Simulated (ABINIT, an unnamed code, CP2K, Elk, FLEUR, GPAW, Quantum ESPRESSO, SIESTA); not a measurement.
# Code comparison for InP (F-43m, 2 atoms in the cell)

Self-consistent single point.

```
CELL_PARAMETERS angstrom
      0.00000     2.93500     2.93500
      2.93500     0.00000     2.93500
      2.93500     2.93500     0.00000
ATOMIC_POSITIONS crystal
  In 0.00000 0.00000 0.00000
  P  0.25000 0.25000 0.25000
```

Shared settings, as the unnamed code writes them: kpoints.mp_grid.grid = 7 7 7; scf.occupations.method = fermi_dirac; scf.occupations.width = 0.02 eV. Potentials and cutoffs stand in the table.

| code | model | pressure (GPa) | gap on the mesh (eV) | cutoff |
|---|---|---|---|---|
| unnamed code | PBEsol, default PAW files made with PBE | 0.24 | 0.591 | 420 eV |
| CP2K | PBEsol, GPW, DZVP-MOLOPT-SR-GTH basis, GTH-PBE potentials (GTH_POTENTIALS) | 1.24 | 0.558 | grid 500 Ry |
| ABINIT | PBEsol, norm-conserving pseudopotentials (PseudoDojo nc-sr-04 PBEsol standard) | 0.38 | 0.588 | 35 Ha |
| Quantum ESPRESSO | PBEsol, SSSP 1.1.2 efficiency (PBE) pseudopotentials | 0.57 | 0.587 | 55 Ry |
| SIESTA | GGA PBEsol, numerical atomic orbitals DZP, PseudoDojo PBEsol standard norm-conserving potentials (rewritten from UPF to PSML) | 0.05 | 0.805 | grid 350 Ry |
| Elk | PBEsol, all-electron FP-LAPW, Elk's shipped species files, APW+lo basis with extra local orbitals | – | 0.588 | rgkmax 8 |
| GPAW | PBEsol, GPAW PAW datasets PBEsol (made by gpaw-setup) | 0.04 | 0.586 | 600 eV |
| FLEUR | PBEsol, all-electron FLAPW (FLEUR), scalar-relativistic valence | – | 0.590 | Kmax 4.6 1/bohr |

A dash marks a value that a program does not give, or that is left out as unsure.

Gaps are read on the mesh.

The spread over the programs that give each value: pressure within 1.20 GPa; gap on the mesh within 0.247 eV.

CP2K and SIESTA use small atom-centred bases, whose incompleteness enters pressures, forces and empty levels differently from a plane-wave cutoff. Elk and FLEUR treat all electrons, but the usual bases taken here (sphere radii, linearisation, local orbitals, empty states) were not tested for convergence, so the values are no reference for the others. The unnamed code's pressure is given at a fixed set of plane waves, as the other plane-wave codes print theirs; with its correction for the finite basis it is 0.28 GPa. In the gap, SIESTA (by 0.218) lies more than 0.12 eV from the median of the plane-wave programs.

The starting cell has typed, rounded lattice constants, without a prior relaxation at this level.

Keys are those of the unnamed code.
